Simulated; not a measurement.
Start of a relaxation of SnSe2 on SnSe2 on SnSe2 on SnSe2 (SnSe2 octahedral (1T); facing atoms over hollows or bridges):

```
CELL_PARAMETERS angstrom
      3.82388     0.00000     0.00000
     -1.91194     3.31158     0.00000
      0.00000     0.00000    40.02000
ATOMIC_POSITIONS crystal
  Se 0.66667 0.33333 0.22489
  Sn 0.00000 0.00000 0.26462
  Se 0.33333 0.66667 0.30435
  Se 0.66667 0.33333 0.38181
  Sn 0.33333 0.66667 0.42154
  Se 0.00000 0.00000 0.46127
  Se 0.66667 0.33333 0.53873
  Sn 0.00000 0.00000 0.57846
  Se 0.33333 0.66667 0.61819
  Se 0.66667 0.33333 0.69565
  Sn 0.33333 0.66667 0.73538
  Se 0.00000 0.00000 0.77511
```

Computed with PBE+D3(BJ) (plane waves to 420 eV, PAW). Spin–orbit coupling is left out. Its k-point mesh 9×9×1, Fermi–Dirac width 0.01 eV. A dipole correction is on.

Held fixed: the whole cell; free forces relaxed under 0.012 eV/Å.

What does it relax into, and how much energy is released?

The energy falls by 0.041 eV, and the end has space group P3m1, which the start had and the run cannot lower; the largest move of an atom within the cell is 0.387 Å (Se10).

```
CELL_PARAMETERS angstrom
      3.82388     0.00000     0.00000
     -1.91194     3.31158     0.00000
      0.00000     0.00000    40.02000
ATOMIC_POSITIONS crystal
  Se 0.66667 0.33333 0.23385
  Sn 0.00000 0.00000 0.27386
  Se 0.33333 0.66667 0.31389
  Se 0.66667 0.33333 0.38462
  Sn 0.33333 0.66667 0.42473
  Se 0.00000 0.00000 0.46468
  Se 0.66667 0.33333 0.53538
  Sn 0.00000 0.00000 0.57548
  Se 0.33333 0.66667 0.61544
  Se 0.66667 0.33333 0.68598
  Sn 0.33333 0.66667 0.72608
  Se 0.00000 0.00000 0.76601
```
